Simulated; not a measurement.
Unnamed-code run on B2Pt3 (Cm, 5 atoms in the cell): self-consistent single point.

Computed with LDA (PW92) with spin-orbit coupling, PAW files made with PBE (plane waves; the unnamed code).

```yaml
crystal:
  lattice:
    - [2.74018, -1.58474, 0.00000]
    - [2.74018, 1.58474, 0.00000]
    - [-0.03278, 0.00000, 7.36790]
  atoms:
    - { symbol: B, position: [0.00038, 0.00038, 0.66725] }
    - { symbol: B, position: [0.00035, 0.00035, 0.27967] }
    - { symbol: Pt, position: [0.33261, 0.33261, 0.13869] }
    - { symbol: Pt, position: [0.66682, 0.66682, 0.82567] }
    - { symbol: Pt, position: [0.66883, 0.66883, 0.46373] }
```

Reference input (self-consistent single point, DFT, LDA (PW92), plane waves, PAW files made with PBE): kpoints.mp_grid.grid = 9 9 4; hamiltonian.xc = lda; hamiltonian.pseudopotentials = {kind: paw} (the program's default PAW files); scf.occupations.method = fermi_dirac; scf.occupations.width = 0.1 eV. This run's input differs from it in these lines:

Unnamed-code input:
```diff
@@ -15,3 +15,6 @@
   xc: lda
-  pseudopotentials: { paw: { folder: ./paw }, kind: paw }
+  pseudopotentials: { paw: { folder: ./paw }, kind: paw_fr }
+magnetization:
+  noncollinear: true
+  spin_orbit: true
 scf:
```

Log, with long lists cut:

```
SCF iter   1: F=—  HF=-37142.770980 eV  |F-HF|=—  |Δ(HF+E_count)|=         —  Δρ=1.38e-1  dr2=1.85e1  dr2_m=0.00e0 (ungated)  ethr=3.10e-3  |M|=0.00e0 ∫|m|=0.00e0 μB  |m|>n=0.0e0 m-floor=0.0e0 τ_xc=0.0e0  β_m=0.30  ⟨swp⟩=6.1  Hψ=28629  notcnv=0
all-band conjugate gradients solve this SCF's bands
preconditioner: auto → Kerker (q_TF=auto, 2.699 Å⁻¹)
spin=Noncollinear: Kerker preconditioning applied to the charge; magnetization (m_x, m_y, m_z) channels mix plain (no charge-response kernel on spin).
   [... lines left out ...]
SCF iter   9: F=—  HF=-37138.609514 eV  |F-HF|=—  |Δ(HF+E_count)|=   2.51e-7  Δρ=2.47e-5  dr2=6.55e-7  dr2_m=0.00e0 (ungated)  ethr=3.67e-9  |M|=0.00e0 ∫|m|=0.00e0 μB  |m|>n=0.0e0 m-floor=0.0e0 τ_xc=0.0e0  β_m=0.84  ⟨swp⟩=2.0  Hψ=9350  notcnv=0  defer=266
SCF iter  10: F=-37138.609513 eV  HF=-37138.609513 eV  |F-HF|=2.61e-8  |Δ(HF+E_count)|=   9.43e-8  Δρ=6.85e-6  dr2=4.32e-8  dr2_m=0.00e0 (ungated)  ethr=1.67e-10  |M|=0.00e0 ∫|m|=0.00e0 μB  |m|>n=0.0e0 m-floor=0.0e0 τ_xc=0.0e0  ⟨swp⟩=9.4  Hψ=27375  notcnv=0
SCF 1 converged in 10 iterations: F = -37138.609513 eV  dr2 = 4.32e-8
Magnetization: |M| = 0.0000 μB,  M = (+0.0000, +0.0000, +0.0000) μB
Absolute magnetization: 0.0000 μB (∫|m|)
  site 0: m = (+0.0000, +0.0000, +0.0000) μB, |m| = 0.0000 μB  (R = 0.89 Å)
  site 1: m = (+0.0000, +0.0000, +0.0000) μB, |m| = 0.0000 μB  (R = 0.87 Å)
  site 2: m = (+0.0000, +0.0000, +0.0000) μB, |m| = 0.0000 μB  (R = 0.87 Å)
  site 3: m = (+0.0000, +0.0000, +0.0000) μB, |m| = 0.0000 μB  (R = 0.89 Å)
  site 4: m = (+0.0000, +0.0000, +0.0000) μB, |m| = 0.0000 μB  (R = 0.94 Å)
Free energy (F): -37138.609513 eV
Internal energy: -37138.567652 eV  (E = F + TS)
E sigma→0 (E₀):  -37138.588583 eV
Entropy (-TS):   -0.041861 eV (-8.372 meV/atom)
Fermi energy:    18.437618 eV
--- Forces (eV/Å), atoms counted from 1 ---
   [... lines left out ...]
  atom   5  Pt    -0.02019682     0.00000000    -0.04487285
--- Stress (GPa, compression-positive) ---
      -12.556282       0.000000       0.103027
        0.000000     -12.572368       0.000000
        0.103027       0.000000     -16.527961
  P = ⅓ Tr σ = -13.8855 GPa (-138.855 kbar)
  The stress holds the Pulay correction. Without it, at fixed plane waves, as pw.x and ABINIT print it: P = -14.1239 GPa
```

The run converged in 10 iterations. Against the reference run the pressure goes from -13.67 to -13.89 GPa and the largest force goes from 0.486 to 0.444 eV/Å.

The starting cell comes from a database of computed structures (which also holds hypothetical and non-ambient phases and stackings), without a prior relaxation at this level. With a pressure of about -14 GPa the cell is away from its equilibrium volume at this level. The unnamed code's pressure includes its estimate of the finite-basis (Pulay) stress.

Cost on one core of a shared machine: roughly 60 s.
